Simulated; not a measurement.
## A worked fit of the energy of slabs against their depth, with one run withheld: a (001) slab of SrO (cut from a parent of space group no. 225; 8 atoms in the cell)

```xyz
8
Lattice="3.6304 0.0000 0.0000 -3.6304 3.6304 0.0000 0.0000 0.0000 21.7013" Properties=species:S:1:pos:R:3 pbc="T T T"
O     -1.8152     1.8152     9.5671
O      0.0000     0.0000     7.0000
O     -1.8152     1.8152    14.7013
O      0.0000     0.0000    12.1343
Sr     0.0000     0.0000     9.5671
Sr    -1.8152     1.8152     7.0000
Sr     0.0000     0.0000    14.7013
Sr    -1.8152     1.8152    12.1343
```
(The smallest cell of the table.)

Computed with PBEsol, default PAW files made with PBE (plane waves).

Base settings: basis.ecutwfc = 420 eV; kpoints.mp_grid.grid = 9 9 1; hamiltonian.xc = pbesol; hamiltonian.pseudopotentials = {kind: paw} (the program's default PAW files); scf.occupations.method = fermi_dirac; scf.occupations.width = 0.05 eV.

The starting cell has typed, rounded lattice constants, without a prior relaxation at this level. The slab is cut from that crystal, and its faces are unrelaxed. Its lattice was rescaled by up to half a per cent. Spin polarisation is off, though cut faces can carry moments; a gap of a slab can lie between surface states.

Deep slabs follow E = 2Aγ + N·e, so a straight line through E against N gives the surface energy without a separate bulk run; a round N·e is taken off to keep the numbers short. The area A is 13.180 Å².

| atoms N | E − N·(-2028.016 eV) (eV) |
|---|---|
| 8 | 0.6713 |
| 12 | 0.5054 |
| 16 | ? |
| 20 | 0.1730 |
| 24 | 0.0068 |

Fit the line to the 4 rows given and predict the withheld one.

Means: x̄ = 16.000, ȳ = 0.33912. Σ(x − x̄)(y − ȳ) = -6.646 and Σ(x − x̄)² = 160.0, so b = -0.04153 and a = ȳ − b·x̄ = 1.0036; γ = a/2A = 0.610 J/m² (unrelaxed) and e = -2028.0575 eV per atom. The largest residual of the fitted rows is 0.00016. At x = 16 the line gives 0.3391 eV. The run gave 0.3393 eV, a miss of 0.0002 eV. The table is a window of a longer ladder. The rows were chosen because the form fits them, the withheld one included, so this shows the method and is no test of the form.

Left out of this page: 1 run of the series outside the window shown, repeating another row's setting, or not comparable.

Keys are those of the program.
